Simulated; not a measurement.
**A computed series for hypothetical rock salt ZnS: pressure series**

Consider ZnS in the rock salt structure (space group Fm-3m, No. 225; a = 5.018 Å; a hypothetical phase, not in the database extracts checked).

Cell and atoms are relaxed at each pressure.

Level of theory: PBEsol, PAW, cutoff 420 eV, no spin-orbit coupling.

Notes on the quantities. enthalpy: H = E + PV relative to the base's energy.

```json
[
 {"change": "base", "density": "5.12 g/cm³", "shortest interatomic distance": "2.509 Å", "enthalpy": "–"},
 {"change": "pressure −2 GPa", "density": "5.02 g/cm³", "shortest interatomic distance": "2.527 Å", "enthalpy": "-0.20 eV/atom"},
 {"change": "pressure −1 GPa", "density": "5.07 g/cm³", "shortest interatomic distance": "2.518 Å", "enthalpy": "-0.10 eV/atom"},
 {"change": "pressure 0.3 GPa", "density": "5.14 g/cm³", "shortest interatomic distance": "2.507 Å", "enthalpy": "+0.03 eV/atom"},
 {"change": "pressure 0.7 GPa", "density": "5.16 g/cm³", "shortest interatomic distance": "2.503 Å", "enthalpy": "+0.07 eV/atom"},
 {"change": "pressure 1.5 GPa", "density": "5.20 g/cm³", "shortest interatomic distance": "2.497 Å", "enthalpy": "+0.15 eV/atom"},
 {"change": "pressure 3 GPa", "density": "5.27 g/cm³", "shortest interatomic distance": "2.485 Å", "enthalpy": "+0.29 eV/atom"},
 {"change": "pressure 5 GPa", "density": "5.36 g/cm³", "shortest interatomic distance": "2.471 Å", "enthalpy": "+0.48 eV/atom"},
 {"change": "pressure 7.5 GPa", "density": "5.47 g/cm³", "shortest interatomic distance": "2.455 Å", "enthalpy": "+0.71 eV/atom"},
 {"change": "pressure 10 GPa", "density": "5.57 g/cm³", "shortest interatomic distance": "2.440 Å", "enthalpy": "+0.94 eV/atom"}
]
```

Load acts through the strain it causes; cell and atoms are relaxed under it. No phonon test of stability was made. No other phases were tried under pressure. The base started in Pnma and relaxed to Fm-3m at this level. All final runs are without spin polarisation.
